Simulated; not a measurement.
Start of a relaxation of (In,Tl)As alloy cell In5Tl3As8 (zinc blende start), prepared with a machine-learned potential:

```
CELL_PARAMETERS angstrom
      0.00000     6.25554     6.25554
      6.25554     0.00000     6.25554
      6.25767     6.25767    -0.00213
ATOMIC_POSITIONS crystal
  In 0.99952 0.99952 0.00145
  In 0.99985 0.99985 0.49913
  Tl 0.99818 0.50034 0.00114
  In 0.99985 0.50116 0.49913
  Tl 0.50034 0.99818 0.00114
  In 0.50116 0.99985 0.49913
  Tl 0.50034 0.50034 0.00114
  In 0.50078 0.50078 0.49765
  As 0.11992 0.11992 0.13011
  As 0.12504 0.12504 0.62488
  As 0.11992 0.63005 0.13011
  As 0.12754 0.62757 0.61732
  As 0.63005 0.11992 0.13011
  As 0.62757 0.12754 0.61732
  As 0.62236 0.62236 0.13293
  As 0.62757 0.62757 0.61732
```

Computed with PBE (plane waves to 420 eV, PAW). Spin–orbit coupling is left out. Its k-point mesh 4×4×4, Fermi–Dirac width 0.01 eV.

Held fixed: nothing of the cell; free forces relaxed under 0.03 eV/Å.

Problem. What does it relax into, and how much energy is released?

Solution. The energy falls by 0.022 eV, and the end has space group R3m, which the start had and the run cannot lower.

```
CELL_PARAMETERS angstrom
      0.00000     6.24896     6.24896
      6.24896     0.00000     6.24896
      6.24837     6.24837     0.00059
ATOMIC_POSITIONS crystal
  In 0.00023 0.00023 0.99932
  In 0.00003 0.00003 0.50052
  Tl 0.00064 0.50000 0.99936
  In 0.00003 0.49942 0.50052
  Tl 0.50000 0.00064 0.99936
  In 0.49942 0.00003 0.50052
  Tl 0.50000 0.50000 0.99936
  In 0.49971 0.49971 0.50086
  As 0.12136 0.12136 0.12869
  As 0.12498 0.12498 0.62505
  As 0.12136 0.62858 0.12869
  As 0.12663 0.62691 0.61954
  As 0.62858 0.12136 0.12869
  As 0.62691 0.12663 0.61954
  As 0.62319 0.62319 0.13043
  As 0.62691 0.62691 0.61954
```
